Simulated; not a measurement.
Worked sum: surface energy of the Ga2Cu(001) slab, the mean of its two faces

We look at the surface energy of the Ga2Cu(001) slab, the mean of its two faces. Reaction: 2 Ga2Cu (P4/mmm) → cell A.

A: a slab of Ga2Cu (P4/mmm) cut along (001), 6 atoms, square cell of 2.86 Å (8.2 Å²), symmetry P4/mmm within 0.02 Å, 9.5 Å thick under 16 Å of vacuum, in-plane vectors held at the crystal's; planes from bottom to top: (Ga | Cu | Ga) × 2; all atoms within 0.5 Å of the crystal's sites, in a cell too small to show a reconstruction; the host is a cell whose start was taken from, or built on, an entry of a structure database, and that this text hasn't matched to a measured one; spin state with PBE: run without spin.

Method: PAW, neutral cells at 0 K with nuclei at rest, on structures from PBE. The program runs with its default PAW set. Other levels take these structures. The lattices are those relaxed with PBE, so at other levels the solids can be strained, which adds to the spread. A dispersion term (D3(BJ), or D4 for r2SCAN) was computed beside these levels and is taken off wherever the name lacks it.

Total energies of the cells in eV, at zero smearing width. They compare only within one column; the weights balance every element.

```json
[
 {"cell": "A: Ga2Cu(001) slab", "atoms": "6", "weight": "+1", "r2SCAN": "-28422.78366", "PBEsol": "-28149.75512"},
 {"cell": "Ga2Cu (P4/mmm)", "atoms": "3", "weight": "−2", "r2SCAN": "-14211.97810", "PBEsol": "-14075.44491"}
]
```

r2SCAN: (-28422.78366) − 2 × (-14211.97810) = 1.1725 eV; dividing by 2 × 8.182 Å² and converting at 16.022 J/m² per eV/Å² gives 1.15 J/m².

PBEsol: (-28149.75512) − 2 × (-14075.44491) = 1.1347 eV; dividing by 2 × 8.182 Å² and converting at 16.022 J/m² per eV/Å² gives 1.11 J/m².
